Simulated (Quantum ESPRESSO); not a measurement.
Input and output of a self-consistent single point for ZnGeP2 (I-42d, 8 atoms in the cell) (Quantum ESPRESSO).

Level of theory: PBE, PSlibrary PAW (PBE) pseudopotentials (plane waves; Quantum ESPRESSO 7.5).

```
CELL_PARAMETERS angstrom
      2.72750    -2.72750     5.37710
      2.72750     2.72750     5.37710
     -2.72750    -2.72750     5.37710
ATOMIC_POSITIONS crystal
  Zn 0.50000 0.25000 0.75000
  Zn 0.00000 0.00000 0.00000
  Ge 0.50000 0.75000 0.25000
  Ge 0.00000 0.50000 0.50000
  P  0.99544 0.62500 0.12956
  P  0.49544 0.37956 0.37500
  P  0.00456 0.12500 0.62044
  P  0.50456 0.87044 0.87500
```

Reference input (self-consistent single point, DFT, PBE, plane waves, PSlibrary PAW (PBE) pseudopotentials): ecutwfc = 50 Ry; ecutrho = 300 Ry; occupations = smearing; smearing = fermi-dirac; degauss = 0.0036749 Ry; K_POINTS = automatic 4 4 4 0 0 0; conv_thr = 1e-09 Ry. This run's input differs from it in these lines:

```diff
@@ -20,2 +20,3 @@
   degauss = 0.0036749
+  nbnd = 26
 /
```

Output (repeated stretches shortened):

```
     Self-consistent Calculation

     iteration #  1     ecut=    50.00 Ry     beta= 0.70

---- Real-time Memory Report at c_bands before calling an iterative solver
           364 MiB given to the printing process from OS
           118 MiB allocation reported by mallinfo(arena+hblkhd)
------------------

 %%%%%%%%%%%%%%%%%%%%%%%%%%%%%%%%%%%%%%%%%%%%%%%%%%%%%%%%%%%%%%%%%%%%%%%%%%%%%%
     Error in routine efermig (1):
     internal error, cannot bracket Ef
 %%%%%%%%%%%%%%%%%%%%%%%%%%%%%%%%%%%%%%%%%%%%%%%%%%%%%%%%%%%%%%%%%%%%%%%%%%%%%%

     stopping ...
```

The program stopped with an error at about iteration 1. 

The starting cell comes from a database of computed structures (which also holds hypothetical and non-ambient phases and stackings), without a prior relaxation at this level. Its lattice was rescaled by a random factor within 2.5 % of one.
